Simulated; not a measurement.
SnO2 under load (space group P4_2/mnm), the program with PBE, rigid bands. Condition of this run: biaxial stress in the c plane of 4 GPa (compression positive) (the target of the relaxation). Band gap 1.14 eV, N_c = 2.02e18 cm⁻³ and N_v = 4.87e19 cm⁻³ at 300 K, conductivity masses along x (a = (4.71, 0.00, 0.00) Å; b = (0.00, 4.71, 0.00) Å; c = (0.00, 0.00, 3.24) Å) of 0.205 mₑ (electrons) and 1.46 mₑ (holes). Take k_BT = 0.02585 eV.

Question: What thermal injection velocity √(2k_BT/πm) limits a ballistic channel along the direction named?

Answer: 1.19e7 cm/s for electrons and 4.45e6 cm/s for holes, a ratio of √(m_h/m_e) = 2.67, for dilute carriers.

Question: Find the intrinsic carrier density and the intrinsic Fermi level.

Answer: n_i = √(N_c N_v) exp(−E_g/2k_BT) = 9.92e18 × exp(−22.05) = 2.6e9 cm⁻³. The level lies (k_BT/2) ln(N_v/N_c) = 41 meV from mid-gap (positive towards the conduction band). Each 0.1 eV added to the gap lowers n_i by a factor of 6.9.

Question: What built-in voltage has an abrupt junction with N_A = 1e17 and N_D = 1e17 cm⁻³, all dopants ionised?

Answer: V_bi = E_g/e − (k_BT/e) ln(N_c N_v/(N_A N_D)) = 1.14 − 0.02585 × 9.19 = 0.90 V, for the computed gap.

Rigid bands with the computed gap, which PBE puts far too low for SnO2: the real intrinsic density is many orders of magnitude smaller and the built-in voltage much larger; masses take one relaxation time for all states. Spin-orbit coupling is left out; where it splits the top of the valence band, N_v and the p-type Seebeck coefficient come out somewhat high without it. Geometry: cell and atoms relaxed with PBEsol.
